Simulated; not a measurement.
A computed series for Sn: response to strain

Base system: Sn in the diamond structure (space group Fd-3m, No. 227; relaxed with 0.1 eV smearing).

Space group Fd-3m, origin choice 1 (No. 227); a = 6.4745 Å, b = 6.4745 Å, c = 6.4745 Å, α = 90.00°, β = 90.00°, γ = 90.00°

```csv
atom,site,symmetry,x,y,z
Sn,8b,-43m,0.5000,0.5000,0.5000
```
(The calculation used a cell of 2 atoms; values per cell refer to that cell.)

Strains are applied to the cell and any free atomic positions relax.

The values are results of Kohn–Sham DFT with the LDA functional, run with PAW and 420 eV plane waves, no SOC, not measurements.

Candidates:
(a) isotropic strain −1.00 %
(b) isotropic strain +2.50 %
(c) isotropic strain +0.50 %
(d) isotropic strain −3.00 %

Notes on the quantities. energy relative to the base: free energy F.

### Question
Order them by energy relative to the base, lowest first.

### Answer
(c) isotropic strain +0.50 % (+1.1 meV/atom), (a) isotropic strain −1.00 % (+4.4 meV/atom), (b) isotropic strain +2.50 % (+24 meV/atom), (d) isotropic strain −3.00 % (+43 meV/atom)

Whether these cells are dynamically stable was not tested.
